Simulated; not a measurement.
This input is the reference run, KNbO3 (space group P4mm, No. 99), computed with PBEsol (plane waves to 420 eV, PAW, scalar-relativistic without spin-orbit coupling):

Input:
```yaml
crystal:
  lattice:
    - [3.9694577729, 0, 0]
    - [0, 3.9694577729, 0]
    - [0, 0, 4.0667506808]
  atoms:
    - { symbol: Nb, position: [0.5, 0.5, 0.4485139391] }
    - { symbol: K, position: [0, 0, 0.9336774146] }
    - { symbol: O, position: [0.5, 0.5, 0.9057935251] }
    - { symbol: O, position: [0.5, 0, 0.4090075606] }
    - { symbol: O, position: [0, 0.5, 0.4090075606] }
basis: { ecutwfc: 420, ecutrho_ratio: 4, xc_grid: 2, fft_grid_basis: typed }
kpoints: { mp_grid: { grid: [8, 8, 8] } }
hamiltonian:
  xc: pbesol
  dispersion: none
  pseudopotentials: { kind: paw }
scf: { occupations: { method: fermi_dirac, width: 0.05 }, convergence: { dr2_threshold: 0.0000000005 } }
output: { forces: true, stress: true }
```

**Question.** Write the input for this change: biaxial strain −1.03 %, plane normal [001], relaxed out of plane (Cartesian); in-plane vectors clamped, the third vector and the atoms free.

**Answer.** 
Input:
```yaml
crystal:
  lattice:
    - [3.9285723578, 0, 0]
    - [0, 3.9285723578, 0]
    - [0, 0, 4.0876944468]
  atoms:
    - { symbol: Nb, position: [0.5, 0.5, 0.4485139391] }
    - { symbol: K, position: [0, 0, 0.9336774146] }
    - { symbol: O, position: [0.5, 0.5, 0.9057935251] }
    - { symbol: O, position: [0.5, 0, 0.4090075606] }
    - { symbol: O, position: [0, 0.5, 0.4090075606] }
basis: { ecutwfc: 420, ecutrho_ratio: 4, xc_grid: 2, fft_grid_basis: typed }
kpoints: { mp_grid: { grid: [8, 8, 8] } }
hamiltonian:
  xc: pbesol
  dispersion: none
  pseudopotentials: { kind: paw }
scf: { occupations: { method: fermi_dirac, width: 0.05 } }
relax: { f_tol: 0.005, max_steps: 50, cell: { stress_tol: 0.01, fix: [a, b, gamma] } }
output: { forces: true, stress: true }
checkpoint: { write: state.ck, write_every: 1000 }
```
This is the input that was run; other choices of cell and start would serve too.

Whether these cells are dynamically stable was not tested. This is not the structure that KNbO3 has at room temperature and ambient pressure.
